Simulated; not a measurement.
Take Pb in the fcc (Cu type) structure (space group Fm-3m, No. 225; a = 4.934 Å; relaxed with 0.1 eV smearing) as the base. Axes: x, y, z lie along the cube axes.

Computed with PBEsol, no spin-orbit coupling.

A first run, uniaxial strain ε_yy = −1.69 %, gives secant values C11 ≈ 60 GPa and C12 ≈ 45 GPa from its stress. A second run applies biaxial strain −1.96 %, plane normal [001], relaxed out of plane.

**Question.** What does linear elasticity predict for −ε⊥/ε∥ in the second run, and what does the run give?

**Answer.** Linear elasticity: 2 C12/C11 = 1.50. The run gives 1.57; any difference comes from nonlinear terms at these strains and numerical noise.

Stability against distortions was not tested.
